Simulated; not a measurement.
Consider AlN in the zinc blende structure (space group F-43m, No. 216; a = 4.403 Å). Axes: x, y, z lie along the cube axes.

Calculations: Kohn–Sham DFT with the PBE functional, run with PAW and 420 eV plane waves, no SOC.

Base values:

- Electron mass: 0.53 mₑ along k, 0.33 mₑ across (at X)
- Shortest interatomic distance: 1.907 Å
- Pressure: 0.00 GPa
- Valley order: X along ⟨100⟩ 3.31 eV; Γ 3.98 eV

One thing is altered: uniaxial strain ε_zz = +1.50 %, all other strain components held at zero; the atoms relax in the strained cell.

Problem. What does the calculation give for the electron mass, energy relative to the base, shortest interatomic distance, pressure and valley order after the change?

Solution. The electron mass goes from 0.53 mₑ along k, 0.33 mₑ across (at X) to 0.52 mₑ along k, 0.33 mₑ across (at X); the energy rises by 2.1 meV/atom; the shortest interatomic distance grows by 0.0096 Å to 1.916 Å; the pressure (mean of the normal stresses, compression positive) goes from zero to -2.80 GPa; the valley order (the lowest conduction-band minima on the path, energy above the VBM, named in the base's zone) changes from X along ⟨100⟩ 3.31 eV; Γ 3.98 eV to X along [010] 3.26 eV; X along [001] 3.33 eV; Γ 3.82 eV.

The levels and masses belong to the bands next to the band gap. Effective masses come from finite differences of ±0.01 Å⁻¹. Along k means along the line from Γ to the band edge. Stability against distortions was not tested. This is not the structure that AlN has at room temperature and ambient pressure.
